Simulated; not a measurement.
Take GaSe in the beta-GaS type structure (space group P6_3/mmc, No. 194; a = 3.753 Å, c = 16.118 Å; layered, stacked along the Cartesian z axis) as the base. Axes: x lies along a and z along c of the hexagonal cell.

Computed with r2SCAN+rVV10 (PAW, no spin-orbit coupling), earlier PAW set.

The change: the cell is compressed by 0.83 % along y with no lateral relaxation, atoms relaxed at fixed cell.

Q: Predict the stress tensor and what it implies for the stiffness.

A: Stress of the strained cell less that of the base (GPa, compression positive):
```
   0.24    0.00    0.00
   0.00    0.89    0.00
   0.00    0.00    0.10
```

Then −Δσ_ii/ε with ε = -0.0083 gives relaxed-ion elastic constants: C22 ≈ 107 GPa.

Stability against distortions was not tested.
